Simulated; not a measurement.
Consider GaP in the zinc blende structure (space group F-43m, No. 216; a = 5.439 Å). Axes: x, y, z lie along the cube axes.

All numbers come from PBEsol (PAW; 420 eV plane waves; spin-orbit coupling left out), earlier PAW set.

A first run, uniaxial strain ε_xx = −0.48 %, gives secant values C11 ≈ 140 GPa and C12 ≈ 61 GPa from its stress. A second run applies biaxial strain −1.36 %, plane normal [001], relaxed out of plane.

**Question.** What does linear elasticity predict for −ε⊥/ε∥ in the second run, and what does the run give?

**Answer.** Linear elasticity: 2 C12/C11 = 0.87. The run gives 0.89; any difference comes from nonlinear terms at these strains and numerical noise.

No phonon test of stability was made.
